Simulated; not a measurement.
## AlRu: response to strain

Consider AlRu in the CsCl type structure (space group Pm-3m, No. 221; relaxed with 0.1 eV smearing).

```xyz
2
Lattice="3.0048 0.0000 0.0000 0.0000 3.0048 0.0000 0.0000 0.0000 3.0048" Properties=species:S:1:pos:R:3 pbc="T T T"
Al     1.5024     1.5024     1.5024
Ru     0.0000     0.0000     0.0000
```

Cartesian axes are those of the cell as printed.

Strains are applied to the cell and any free atomic positions relax; under biaxial strain the out-of-plane vector relaxes too.

Calculations: unnamed code, PBE, PAW, cutoff 420 eV, without spin-orbit coupling.

| biaxial strain, plane normal [111], relaxed out of plane (%) | out-of-plane strain (%) |
|---|---|
| 0 | 0.00 |
| 0.42 | ? |
| 0.83 | -0.51 |
| 1.25 | -0.75 |
| 1.67 | -0.99 |
| 2.08 | -1.20 |
| 2.5 | -1.42 |

Q: Fit ε⊥ = −νε + γε² (strains in %) to the rows shown and predict the withheld row.

A: Least squares on the printed values gives ν = 0.64 (the biaxial Poisson response) and γ = 0.028 (largest residual 0.00 %); this predicts -0.26 %, and the run gives -0.26 %, in agreement.

No phonon test of stability was made. The final runs are not spin-polarised.
